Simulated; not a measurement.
Start from RbCl in the rock salt structure (space group Fm-3m, No. 225; a = 6.6978 Å). Axes: x, y, z lie along the cube axes.

(Cell as relaxed with PBE.)

Levels (PAW): PBE (420 eV, spin-orbit coupling left out); r2SCAN (500 eV, without spin-orbit coupling).

Each level relaxes its own structure.

| base | PBE | r2SCAN |
|---|---|---|
| volume per atom | 37.56 Å³ | 36.16 Å³ |
| lattice parameter a | 6.698 Å | 6.614 Å |
| band gap | 4.84 eV | 5.55 eV |

Perturbation: a free-standing slab of 7 layers (14 atoms, 2 a layer) is cut normal to the z axis, with 15 Å of vacuum and the in-plane cell held at bulk.

```json
[
 {"quantity": "shift of the gap caused by the change", "PBE": "-0.13 eV", "r2SCAN": "(withheld)"},
 {"quantity": "band gap", "PBE": "4.71 eV", "r2SCAN": "(withheld)"},
 {"quantity": "excess energy per area of both faces (slab less bulk energy over the cell's area: twice a surface energy)", "PBE": "0.21 J/m²", "r2SCAN": "(withheld)"},
 {"quantity": "gap character", "PBE": "direct at Γ", "r2SCAN": "(withheld)"}
]
```

Problem. Given the PBE results, estimate those of r2SCAN.

Solution. 
- shift of the gap caused by the change, r2SCAN: -0.08 eV
- band gap, r2SCAN: 5.47 eV
- excess energy per area of both faces (slab less bulk energy over the cell's area: twice a surface energy), r2SCAN: 0.26 J/m²
- gap character, r2SCAN: direct at Γ

PBE's shift of the gap caused by the change lies 0.05 eV below r2SCAN's; PBE's band gap lies 0.76 eV below r2SCAN's; PBE's excess energy per area of both faces lies 0.05 J/m² below r2SCAN's; the two agree on the gap character. Neither level is exact; r2SCAN is the comparison here, not a measurement.

Slab and bulk use different k-meshes, which limits the precision of the excess energy. Stability against distortions was not tested. Labels are those of the standard path for the cell's own space group.
